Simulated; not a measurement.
**SiGe (model structure, started from the WC type, P-6m2, No. 187, 2 atoms in the cell): c axis length by level of theory**

No measured value is used here.

```
level (code)           value (Å)
---------------------  ---------
LDA                   ?
PBE                   ?
PBEsol            3.218
PBE-D3(BJ)        3.217
r²SCAN            3.153
r²SCAN+rVV10      3.150
```

Fill in the missing entries.


- LDA, value (Å): 3.200
- PBE, value (Å): 3.185

Cutoffs differ between the levels. The program's density-functional and Hartree–Fock values are scalar-relativistic unless marked +SOC, with PAW data made under PBE.

A model structure was made by putting elements into a prototype or built by hand; it is no filed structure, need not be a known phase, and can be a saddle point held by its symmetry.
